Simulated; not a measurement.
CdI2: response to strain

The parent structure is CdI2 in the CdI2 type structure (space group P-3m1, No. 164; a = 4.242 Å, c = 6.825 Å; layered, stacked along the Cartesian z axis). Axes: x lies along a and z along c of the hexagonal cell.

Strains are applied to the cell and any free atomic positions relax; under biaxial strain the out-of-plane vector relaxes too; under stress the whole cell relaxes.

Levels (PAW, earlier PAW set): PBE-D3(BJ) (420 eV, no spin-orbit coupling); PBEsol-D3(BJ) (420 eV, without spin-orbit coupling).

The base cell above is that of PBE-D3(BJ); each level relaxes its own structures.

```json
[
 {"case": "biaxial strain −2.12 %, plane normal [001], relaxed out of plane", "shortest interatomic distance, PBE-D3(BJ)": "2.980 Å", "shortest interatomic distance, PBEsol-D3(BJ)": "2.929 Å"},
 {"case": "biaxial strain −0.58 %, plane normal [001], relaxed out of plane", "shortest interatomic distance, PBE-D3(BJ)": "2.993 Å", "shortest interatomic distance, PBEsol-D3(BJ)": "2.941 Å"},
 {"case": "biaxial strain −0.57 %, plane normal [001], relaxed out of plane", "shortest interatomic distance, PBE-D3(BJ)": "2.993 Å", "shortest interatomic distance, PBEsol-D3(BJ)": "2.941 Å"},
 {"case": "biaxial strain +4.29 %, plane normal [001], relaxed out of plane", "shortest interatomic distance, PBE-D3(BJ)": "3.041 Å", "shortest interatomic distance, PBEsol-D3(BJ)": "2.984 Å"},
 {"case": "uniaxial strain ε_xx = −4.42 %", "shortest interatomic distance, PBE-D3(BJ)": "2.958 Å", "shortest interatomic distance, PBEsol-D3(BJ)": "2.907 Å"},
 {"case": "uniaxial strain ε_xx = −1.76 %", "shortest interatomic distance, PBE-D3(BJ)": "2.981 Å", "shortest interatomic distance, PBEsol-D3(BJ)": "2.929 Å"},
 {"case": "uniaxial strain ε_xx = −0.86 %", "shortest interatomic distance, PBE-D3(BJ)": "2.990 Å", "shortest interatomic distance, PBEsol-D3(BJ)": "2.937 Å"},
 {"case": "uniaxial strain ε_yy = +5.33 %", "shortest interatomic distance, PBE-D3(BJ)": "2.998 Å", "shortest interatomic distance, PBEsol-D3(BJ)": "2.949 Å"},
 {"case": "uniaxial strain ε_zz = +2.33 %", "shortest interatomic distance, PBE-D3(BJ)": "3.004 Å", "shortest interatomic distance, PBEsol-D3(BJ)": "2.952 Å"},
 {"case": "uniaxial stress, 1 GPa compression along x", "shortest interatomic distance, PBE-D3(BJ)": "2.978 Å", "shortest interatomic distance, PBEsol-D3(BJ)": "2.931 Å"},
 {"case": "uniaxial stress, 0.5 GPa tension along x", "shortest interatomic distance, PBE-D3(BJ)": "2.984 Å", "shortest interatomic distance, PBEsol-D3(BJ)": "2.937 Å"}
]
```

PBE-D3(BJ) lies above PBEsol-D3(BJ) in every row.

Beyond what the load breaks, stability against distortions was not tested.
